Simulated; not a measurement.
# A computed series for In2HgTe4: response to strain

Take In₂HgTe₄ (space group I-4, No. 82; a = 6.2314 Å, c = 12.4046 Å) as the base. Axes: x, y, z lie along a, b, c of the conventional cell.

Strains are applied to the cell and any free atomic positions relax; under biaxial strain the out-of-plane vector relaxes too.

Method: PBEsol/PAW, no spin-orbit coupling.

```json
[
 {"change": "base", "volume per atom": "34.41 Å³", "band gap": "0.50 eV"},
 {"change": "biaxial strain +0.75 %, plane normal [001], relaxed out of plane", "volume per atom": "34.63 Å³", "band gap": "0.51 eV"},
 {"change": "biaxial strain +1.50 %, plane normal [001], relaxed out of plane", "volume per atom": "34.86 Å³", "band gap": "0.52 eV"},
 {"change": "biaxial strain +2.25 %, plane normal [001], relaxed out of plane", "volume per atom": "35.07 Å³", "band gap": "0.52 eV"}
]
```

Spin-orbit coupling, missing from the scalar runs, can matter with Hg and Te. Stability against distortions was not tested.
